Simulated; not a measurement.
A self-consistent single point of LaPd (Cm, 4 atoms in the cell) with the unnamed code.

Method of the run: LDA (PW92), default PAW files made with PBE (plane waves; the unnamed code).

```xyz
4
Lattice="1.9870 -5.5005 0.0000 1.9870 5.5005 0.0000 0.0000 0.0000 4.6444" Properties=species:S:1:pos:R:3 pbc="T T T"
La     1.9870    -4.0134     3.5333
La     1.9870     4.0134     1.1611
Pd     1.9870    -0.9594     3.4833
Pd     1.9870     0.9594     1.1611
```

Reference input (self-consistent single point, DFT, LDA (PW92), plane waves, default PAW files made with PBE): basis.ecutwfc = 30.9 Ry; kpoints.mp_grid.grid = 7 7 5; hamiltonian.xc = lda; hamiltonian.pseudopotentials = {kind: paw} (the program's default PAW files); scf.occupations.method = gaussian; scf.occupations.width = 0.0073 Ry. This run's input differs from it in these lines:

Unnamed-code input:
```diff
@@ -15,3 +15,3 @@
   mp_grid:
-    grid: [7, 7, 5]
+    grid: [13, 13, 11]
 hamiltonian:
@@ -22,4 +22,3 @@
   occupations:
-    method: gaussian
-    width: 0.0073 Ry
+    method: tetrahedron
 output:
```

Output (repeated stretches shortened):

```
SCF iter   1: F=—  HF=-25844.468124 eV  |F-HF|=—  |Δ(HF+E_count)|=         —  Δρ=8.01e-3  dr2=6.61e-2  ethr=1.77e-3  ⟨swp⟩=9.0  Hψ=86112  notcnv=0  defer=1
all-band conjugate gradients solve this SCF's bands
preconditioner: auto → Kerker (q_TF=auto, 2.485 Å⁻¹)
SCF iter   2: F=—  HF=-25844.460184 eV  |F-HF|=—  |Δ(HF+E_count)|=   7.94e-3  Δρ=3.42e-3  dr2=1.49e-2  ethr=1.14e-4  ⟨swp⟩=4.0  Hψ=40706  notcnv=0  defer=577
SCF iter   3: F=—  HF=-25844.458490 eV  |F-HF|=—  |Δ(HF+E_count)|=   1.69e-3  Δρ=1.86e-3  dr2=4.01e-3  ethr=2.56e-5  ⟨swp⟩=2.1  Hψ=27482  notcnv=0  defer=577
   [... lines left out ...]
SCF iter   7: F=—  HF=-25844.457646 eV  |F-HF|=—  |Δ(HF+E_count)|=   2.83e-7  Δρ=3.82e-5  dr2=1.93e-6  ethr=2.25e-9  ⟨swp⟩=4.1  Hψ=36713  notcnv=0  defer=581
SCF iter   8: F=-25844.457646 eV  HF=-25844.457646 eV  |F-HF|=1.45e-8  |Δ(HF+E_count)|=   2.78e-7  Δρ=4.23e-6  dr2=2.24e-8  ethr=1.72e-10  ⟨swp⟩=9.4  Hψ=93120  notcnv=0
the band table was not solved further: it holds the bands as the self-consistency loop left them (on a frozen-density pass, as that pass's own solve left …
SCF 1 converged in 8 iterations: F = -25844.457646 eV  dr2 = 2.24e-8
Stability not checked (fill_not_monotonic)
Free energy (F): -25844.457646 eV
Internal energy: -25844.457640 eV  (E = F + TS)
E sigma→0 (E₀):  -25844.457646 eV
Entropy (-TS):   -0.000006 eV (-0.002 meV/atom)
Fermi energy:    13.811986 eV
--- Forces (eV/Å), atoms counted from 1 ---
  atom   1  La     0.00000000    -0.09132423    -0.16416501
  atom   2  La     0.00000000     0.09282916     0.08023494
  atom   3  Pd     0.00000000     0.04707320     0.02048403
  atom   4  Pd     0.00000000    -0.04855329     0.06344433
--- Stress (GPa, compression-positive) ---
       -4.689913       0.000000       0.000000
        0.000000      -4.719479       0.080556
        0.000000       0.080556      -5.016438
  P = ⅓ Tr σ = -4.8086 GPa (-48.086 kbar)
  The stress holds the Pulay correction. Without it, at fixed plane waves, as pw.x and ABINIT print it: P = -4.8218 GPa
```

The run converged in 8 iterations. Against the reference run the free energy rises by 1.4 meV/atom. That rise comes from the smearing, not the denser mesh: the reference's free energy holds the entropy term of its Gaussian smearing (-0.014 eV per cell), which is all but absent here, and the energies extrapolated to zero smearing fall slightly instead. The pressure hardly changes (-4.83 to -4.81 GPa) and the largest force moves little (0.189 to 0.188 eV/Å). The forces on Pd change more: the y component on atom 3 goes from 0.032 to 0.047 eV/Å. In a metal, the forces and stress that this run prints under tetrahedron occupations need not agree with its energy, so a smearing scheme is preferable for them.

The starting cell comes from a database of computed structures (which also holds hypothetical and non-ambient phases and stackings), without a prior relaxation at this level. Its lattice was rescaled by up to half a per cent. One atom was moved a little off its site on purpose. Spin polarisation is off. With a pressure of about -5 GPa the cell is away from its equilibrium volume at this level. The unnamed code's pressure includes its estimate of the finite-basis (Pulay) stress.

Cost on one core of a shared machine: roughly 4 min.
